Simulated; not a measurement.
A set of related cells and their Bader charge of B.

Cell A: a supercell of 64 sites of MgO (rock salt, Fm-3m) with B on a Mg site (6 O at 2.10 Å); an odd number of electrons; spin state with PBE: net moment 1.0 μB a cell, k-point mesh 3×3×3.
```yaml
crystal:
  lattice:
    - [8.50715, 0.00000, 0.00000]
    - [0.00000, 8.50715, 0.00000]
    - [0.00000, 0.00000, 8.50715]
  atoms:
    - { symbol: Mg, position: [0.00000, 0.00000, 0.00000] }
    - { symbol: Mg, position: [0.00000, 0.25027, 0.25027] }
    - { symbol: Mg, position: [0.25027, 0.00000, 0.25027] }
    - { symbol: Mg, position: [0.25027, 0.25027, 0.00000] }
    - { symbol: O, position: [0.25012, 0.00000, 0.00000] }
    - { symbol: O, position: [0.25040, 0.25040, 0.25040] }
    - { symbol: O, position: [0.00000, 0.00000, 0.25012] }
    - { symbol: O, position: [0.00000, 0.25012, 0.00000] }
    - { symbol: Mg, position: [0.00000, 0.00000, 0.50000] }
    - { symbol: Mg, position: [0.00000, 0.25027, 0.74973] }
    - { symbol: Mg, position: [0.25027, 0.00000, 0.74973] }
    - { symbol: Mg, position: [0.25203, 0.25203, 0.50000] }
    - { symbol: O, position: [0.25084, 0.00000, 0.50000] }
    - { symbol: O, position: [0.25040, 0.25040, 0.74960] }
    - { symbol: O, position: [0.00000, 0.00000, 0.74988] }
    - { symbol: O, position: [0.00000, 0.25084, 0.50000] }
    - { symbol: Mg, position: [0.00000, 0.50000, 0.00000] }
    - { symbol: Mg, position: [0.00000, 0.74973, 0.25027] }
    - { symbol: Mg, position: [0.25203, 0.50000, 0.25203] }
    - { symbol: Mg, position: [0.25027, 0.74973, 0.00000] }
    - { symbol: O, position: [0.25084, 0.50000, 0.00000] }
    - { symbol: O, position: [0.25040, 0.74960, 0.25040] }
    - { symbol: O, position: [0.00000, 0.50000, 0.25084] }
    - { symbol: O, position: [0.00000, 0.74988, 0.00000] }
    - { symbol: Mg, position: [0.00000, 0.50000, 0.50000] }
    - { symbol: Mg, position: [0.00000, 0.74973, 0.74973] }
    - { symbol: Mg, position: [0.25203, 0.50000, 0.74797] }
    - { symbol: Mg, position: [0.25203, 0.74797, 0.50000] }
    - { symbol: O, position: [0.25280, 0.50000, 0.50000] }
    - { symbol: O, position: [0.25040, 0.74960, 0.74960] }
    - { symbol: O, position: [0.00000, 0.50000, 0.74916] }
    - { symbol: O, position: [0.00000, 0.74916, 0.50000] }
    - { symbol: Mg, position: [0.50000, 0.00000, 0.00000] }
    - { symbol: Mg, position: [0.50000, 0.25203, 0.25203] }
    - { symbol: Mg, position: [0.74973, 0.00000, 0.25027] }
    - { symbol: Mg, position: [0.74973, 0.25027, 0.00000] }
    - { symbol: O, position: [0.74988, 0.00000, 0.00000] }
    - { symbol: O, position: [0.74960, 0.25040, 0.25040] }
    - { symbol: O, position: [0.50000, 0.00000, 0.25084] }
    - { symbol: O, position: [0.50000, 0.25084, 0.00000] }
    - { symbol: Mg, position: [0.50000, 0.00000, 0.50000] }
    - { symbol: Mg, position: [0.50000, 0.25203, 0.74797] }
    - { symbol: Mg, position: [0.74973, 0.00000, 0.74973] }
    - { symbol: Mg, position: [0.74797, 0.25203, 0.50000] }
    - { symbol: O, position: [0.74916, 0.00000, 0.50000] }
    - { symbol: O, position: [0.74960, 0.25040, 0.74960] }
    - { symbol: O, position: [0.50000, 0.00000, 0.74916] }
    - { symbol: O, position: [0.50000, 0.25280, 0.50000] }
    - { symbol: Mg, position: [0.50000, 0.50000, 0.00000] }
    - { symbol: Mg, position: [0.50000, 0.74797, 0.25203] }
    - { symbol: Mg, position: [0.74797, 0.50000, 0.25203] }
    - { symbol: Mg, position: [0.74973, 0.74973, 0.00000] }
    - { symbol: O, position: [0.74916, 0.50000, 0.00000] }
    - { symbol: O, position: [0.74960, 0.74960, 0.25040] }
    - { symbol: O, position: [0.50000, 0.50000, 0.25280] }
    - { symbol: O, position: [0.50000, 0.74916, 0.00000] }
    - { symbol: B, position: [0.50000, 0.50000, 0.50000] }
    - { symbol: Mg, position: [0.50000, 0.74797, 0.74797] }
    - { symbol: Mg, position: [0.74797, 0.50000, 0.74797] }
    - { symbol: Mg, position: [0.74797, 0.74797, 0.50000] }
    - { symbol: O, position: [0.74720, 0.50000, 0.50000] }
    - { symbol: O, position: [0.74960, 0.74960, 0.74960] }
    - { symbol: O, position: [0.50000, 0.50000, 0.74720] }
    - { symbol: O, position: [0.50000, 0.74720, 0.50000] }
```

Cell B: a supercell of 64 sites of MgO (rock salt, Fm-3m) with B off the lattice sites (1 O at 1.29 Å); an odd number of electrons; spin state with PBE: net moment 1.0 μB a cell, k-point mesh 3×3×3.
```yaml
crystal:
  lattice:
    - [8.50715, 0.00000, 0.00000]
    - [0.00000, 8.50715, 0.00000]
    - [0.00000, 0.00000, 8.50715]
  atoms:
    - { symbol: Mg, position: [0.99569, 0.99608, 0.99595] }
    - { symbol: Mg, position: [0.97408, 0.24598, 0.24594] }
    - { symbol: Mg, position: [0.24484, 0.97840, 0.23793] }
    - { symbol: Mg, position: [0.24512, 0.23816, 0.97851] }
    - { symbol: O, position: [0.24578, 0.98759, 0.98753] }
    - { symbol: O, position: [0.32179, 0.31404, 0.31308] }
    - { symbol: O, position: [0.99109, 0.99130, 0.24595] }
    - { symbol: O, position: [0.99121, 0.24607, 0.99133] }
    - { symbol: Mg, position: [0.99660, 0.99830, 0.49573] }
    - { symbol: Mg, position: [0.99190, 0.24776, 0.74812] }
    - { symbol: Mg, position: [0.24667, 0.99238, 0.74554] }
    - { symbol: Mg, position: [0.24398, 0.25012, 0.51945] }
    - { symbol: O, position: [0.24677, 0.00079, 0.49498] }
    - { symbol: O, position: [0.24646, 0.24692, 0.74876] }
    - { symbol: O, position: [0.99665, 0.99696, 0.74598] }
    - { symbol: O, position: [0.99433, 0.24883, 0.50216] }
    - { symbol: Mg, position: [0.99658, 0.49583, 0.99811] }
    - { symbol: Mg, position: [0.99182, 0.74820, 0.24764] }
    - { symbol: Mg, position: [0.24374, 0.51982, 0.24984] }
    - { symbol: Mg, position: [0.24670, 0.74561, 0.99220] }
    - { symbol: O, position: [0.24683, 0.49503, 0.00071] }
    - { symbol: O, position: [0.24648, 0.74889, 0.24688] }
    - { symbol: O, position: [0.99446, 0.50221, 0.24866] }
    - { symbol: O, position: [0.99668, 0.74607, 0.99681] }
    - { symbol: Mg, position: [0.99696, 0.49974, 0.49968] }
    - { symbol: Mg, position: [0.99569, 0.74741, 0.74732] }
    - { symbol: Mg, position: [0.24699, 0.50201, 0.74988] }
    - { symbol: Mg, position: [0.24697, 0.74997, 0.50193] }
    - { symbol: O, position: [0.24284, 0.50958, 0.50949] }
    - { symbol: O, position: [0.24674, 0.74801, 0.74786] }
    - { symbol: O, position: [0.99648, 0.49815, 0.74959] }
    - { symbol: O, position: [0.99649, 0.74971, 0.49808] }
    - { symbol: Mg, position: [0.49653, 0.99537, 0.99520] }
    - { symbol: Mg, position: [0.51925, 0.24123, 0.24155] }
    - { symbol: Mg, position: [0.74742, 0.99226, 0.24731] }
    - { symbol: Mg, position: [0.74734, 0.24748, 0.99222] }
    - { symbol: O, position: [0.74620, 0.99684, 0.99664] }
    - { symbol: O, position: [0.74671, 0.24733, 0.24715] }
    - { symbol: O, position: [0.49938, 0.99638, 0.24673] }
    - { symbol: O, position: [0.49919, 0.24690, 0.99636] }
    - { symbol: Mg, position: [0.49794, 0.00017, 0.49850] }
    - { symbol: Mg, position: [0.50220, 0.24799, 0.74945] }
    - { symbol: Mg, position: [0.74690, 0.99638, 0.74678] }
    - { symbol: Mg, position: [0.74744, 0.24839, 0.50395] }
    - { symbol: O, position: [0.74804, 0.99744, 0.49736] }
    - { symbol: O, position: [0.74815, 0.24757, 0.74976] }
    - { symbol: O, position: [0.49684, 0.99653, 0.74798] }
    - { symbol: O, position: [0.50923, 0.24474, 0.51185] }
    - { symbol: Mg, position: [0.49805, 0.49862, 0.00025] }
    - { symbol: Mg, position: [0.50221, 0.74965, 0.24786] }
    - { symbol: Mg, position: [0.74745, 0.50401, 0.24826] }
    - { symbol: Mg, position: [0.74695, 0.74691, 0.99623] }
    - { symbol: O, position: [0.74808, 0.49748, 0.99725] }
    - { symbol: O, position: [0.74818, 0.74986, 0.24744] }
    - { symbol: O, position: [0.50942, 0.51232, 0.24461] }
    - { symbol: O, position: [0.49690, 0.74817, 0.99632] }
    - { symbol: Mg, position: [0.49579, 0.49562, 0.49530] }
    - { symbol: Mg, position: [0.49798, 0.74715, 0.74700] }
    - { symbol: Mg, position: [0.74664, 0.49901, 0.74817] }
    - { symbol: Mg, position: [0.74663, 0.74829, 0.49888] }
    - { symbol: O, position: [0.74805, 0.49908, 0.49897] }
    - { symbol: O, position: [0.74694, 0.74778, 0.74764] }
    - { symbol: O, position: [0.49692, 0.49840, 0.74992] }
    - { symbol: O, position: [0.49688, 0.75004, 0.49831] }
    - { symbol: B, position: [0.22287, 0.23251, 0.23315] }
```

Cell C: a supercell of 64 sites of MgO (rock salt, Fm-3m) with B on an O site (6 Mg at 2.23 Å); an odd number of electrons; spin state with PBE: net moment 3.0 μB a cell, k-point mesh 3×3×3.
```xyz
64
Lattice="8.5071 0.0000 0.0000 0.0000 8.5071 0.0000 0.0000 0.0000 8.5071" Properties=species:S:1:pos:R:3 pbc="T T T"
Mg    -0.0066     0.0000     0.0000
Mg     0.0011     2.1279     2.1279
Mg     2.1268     0.0000     2.1010
Mg     2.1268     2.1010     0.0000
O      2.1268     0.0000     0.0000
O      2.1268     2.0985     2.0985
O     -0.0024     0.0000     2.1244
O     -0.0024     2.1244     0.0000
Mg    -0.0257     0.0000     4.2536
Mg     0.0011     2.1279     6.3793
Mg     2.1268     0.0000     6.4061
Mg     2.1268     2.0198     4.2536
O      2.1268     0.0000     4.2536
O      2.1268     2.0985     6.4087
O     -0.0024     0.0000     6.3828
O     -0.0283     2.0985     4.2536
Mg    -0.0257     4.2536     0.0000
Mg     0.0011     6.3793     2.1279
Mg     2.1268     4.2536     2.0198
Mg     2.1268     6.4061     0.0000
O      2.1268     4.2536     0.0000
O      2.1268     6.4087     2.0985
O     -0.0283     4.2536     2.0985
O     -0.0024     6.3828     0.0000
Mg    -0.1070     4.2536     4.2536
Mg     0.0011     6.3793     6.3793
Mg     2.1268     4.2536     6.4874
Mg     2.1268     6.4874     4.2536
B      2.1268     4.2536     4.2536
O      2.1268     6.4087     6.4087
O     -0.0283     4.2536     6.4087
O     -0.0283     6.4087     4.2536
Mg     4.2602     0.0000     0.0000
Mg     4.2525     2.1279     2.1279
Mg     6.3804     0.0000     2.1202
Mg     6.3804     2.1202     0.0000
O      6.3804     0.0000     0.0000
O      6.3804     2.1244     2.1244
O      4.2560     0.0000     2.1244
O      4.2560     2.1244     0.0000
Mg     4.2793     0.0000     4.2536
Mg     4.2525     2.1279     6.3793
Mg     6.3804     0.0000     6.3870
Mg     6.3804     2.1010     4.2536
O      6.3804     0.0000     4.2536
O      6.3804     2.1244     6.3828
O      4.2560     0.0000     6.3828
O      4.2819     2.0985     4.2536
Mg     4.2793     4.2536     0.0000
Mg     4.2525     6.3793     2.1279
Mg     6.3804     4.2536     2.1010
Mg     6.3804     6.3870     0.0000
O      6.3804     4.2536     0.0000
O      6.3804     6.3828     2.1244
O      4.2819     4.2536     2.0985
O      4.2560     6.3828     0.0000
Mg     4.3606     4.2536     4.2536
Mg     4.2525     6.3793     6.3793
Mg     6.3804     4.2536     6.4061
Mg     6.3804     6.4061     4.2536
O      6.3804     4.2536     4.2536
O      6.3804     6.3828     6.3828
O      4.2819     4.2536     6.4087
O      4.2819     6.4087     4.2536
```

All numbers come from an electronic-structure code, plane waves with PAW, the program's default PAW set, cutoff 420 eV. The structures are at rest with PBE, within the held lattices. Neutral cells; Fermi-Dirac smearing of at most 0.05 eV in the solids, energies taken to zero width. Larger cells are relaxed from a start prepared with the learned potential CHGNet, on a coarser mesh till forces fall under 0.03 eV/Å, which some starts already meet. The structures are the rest points that the relaxations reached, not proven lowest. In cells A and C, B sits at the centre of a site of full cubic symmetry, where no force can push it off, so a lower off-centre position, with shorter B–O bonds in A and another charge, isn't ruled out. No search over spin orders was made beyond those shown. Values are for these cell sizes. A dispersion term ran beside these levels; it doesn't touch the electrons. Electrons of density maxima off the nuclei are shared among the atoms. Mean over the atoms, with the range where they differ; positive means electrons lost.

Question: What does PBE give for the Bader charge of B of each cell (e)?

Answer: 
| cell | PBE |
|---|---|
| A | 0.92 |
| B | -0.04 |
| C | -1.65 |

With PBE the value is lowest for C and highest for A.
